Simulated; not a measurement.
Response to strain in LiI

The parent structure is LiI in the rock salt structure (space group Fm-3m, No. 225; a = 6.018 Å). Axes: x, y, z lie along the cube axes.

Strains are applied to the cell and any free atomic positions relax; under biaxial strain the out-of-plane vector relaxes too; under stress the whole cell relaxes.

All numbers come from an electronic-structure code, r2SCAN, PAW, cutoff 500 eV, spin-orbit coupling left out.

Notes on the quantities. pressure: mean of the normal stresses, compression positive.

| variant | gap character | pressure | volume per atom |
|---|---|---|---|
| base | – | 0.01 GPa | 27.25 Å³ |
| biaxial strain −0.81 %, plane normal [001], relaxed out of plane | indirect, Γ → X | 0.23 GPa | 26.98 Å³ |
| biaxial strain +1.13 %, plane normal [001], relaxed out of plane | indirect, Γ → M | -0.27 GPa | 27.64 Å³ |
| biaxial strain −3.40 %, plane normal [110], relaxed out of plane | indirect, Γ → X | 1.16 GPa | 26.00 Å³ |
| biaxial strain +1.46 %, plane normal [111], relaxed out of plane | indirect, Γ → F | -0.42 GPa | 27.84 Å³ |
| uniaxial strain ε_xx = +5.91 % | direct at Γ | -0.93 GPa | 28.86 Å³ |
| uniaxial strain ε_yy = −4.98 % | indirect, Γ → M | 1.33 GPa | 25.89 Å³ |
| uniaxial strain ε_zz = −0.74 % | indirect, Γ → M | [?] | 27.04 Å³ |
| uniaxial stress, 0.5 GPa compression along z | indirect, Γ → M | – | 27.06 Å³ |
| tensor shear ε_yz = −1.42 % | indirect, Γ → X | 0.02 GPa | 27.24 Å³ |

### Question
Some entries are withheld; estimate them.

### Answer

- uniaxial strain ε_zz = −0.74 %, pressure: 0.17 GPa

With I present, leaving out spin-orbit coupling can change the band edges. Stability under load was not tested beyond the relaxation. Labels are those of the standard path for the cell's own space group.
